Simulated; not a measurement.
Here is the system:

```
CsBH4
1.0
    0.00000     3.50647     3.50647
    3.50647     0.00000     3.50647
    3.50647     3.50647     0.00000
Cs B H
1 1 4
Cartesian
  0.00000   0.00000   0.00000
  3.50647   3.50647   3.50647
  4.21808   4.21808   2.79486
  4.21808   2.79486   4.21808
  2.79486   4.21808   4.21808
  2.79486   2.79486   2.79486
```

No spin polarisation.

All numbers come from PBEsol/PAW, no SOC. Γ-centred 8×8×8 mesh, Fermi–Dirac width 0.05 eV.

Q: Predict the pressure and space group.

A: The pressure is 1.39 GPa and the space group is F-43m (No. 216).

The cells carry an imposed strain or load. Whether these cells are dynamically stable was not tested. The cell was made from CsBH$_{4}$ (space group F-43m, No. 216; a cell from a computed database, its experimental status unchecked) by this change: isotropic strain −2.93 %.
